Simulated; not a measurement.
WTeSe (P-6m2, No. 187, 12 atoms in the cell; start mp-1028456), treated with PBEsol (PAW).

Numerical settings: plane-wave cutoff 520 eV, 12×12×2 k mesh (along the axes of the cell as run), Fermi–Dirac smearing 0.01 eV, no spin polarisation, scalar-relativistic PAW data made under PBE.

Cell (relaxed with PBE-D3(BJ)):

Space group P-6m2 (No. 187); a = 3.385 Å, b = 3.385 Å, c = 13.283 Å, α = 90.00°, β = 90.00°, γ = 120.00°

| atom | site | symmetry | x | y | z |
|---|---|---|---|---|---|
| Te | 2h | 3m. | 0.3333 | 0.6667 | 0.3589 |
| W | 1c | -6m2 | 0.3333 | 0.6667 | 0.0000 |
| W | 1f | -6m2 | 0.6667 | 0.3333 | 0.5000 |
| Se | 2i | 3m. | 0.6667 | 0.3333 | 0.1240 |
(The calculation used a cell of 12 atoms; values per cell refer to that cell. It is the cell above doubled along c, so its Γ point also holds the states from A of the cell above, and the Γ–Γ gap counts both.)

Problem. Predict the band gap, smallest direct gap on the k points sampled and Γ–Γ gap.

Solution. 
* **band gap**: 0.72 eV
* **smallest direct gap on the k points sampled**: 0.74 eV
* **Γ–Γ gap**: 2.24 eV

Note: cell and atoms aren't relaxed at this level (pressure -0.9 GPa); the layer spacing is that of PBE-D3(BJ), which includes dispersion.

Spin–orbit coupling is not included; with these elements it can move the gap by several tenths of an eV or more.

Static lattice: no zero-point or thermal effects.

Computing time: about 5 core-minutes (a rough figure).

A start named mp-… is a Materials Project structure, which need not be a measured phase.
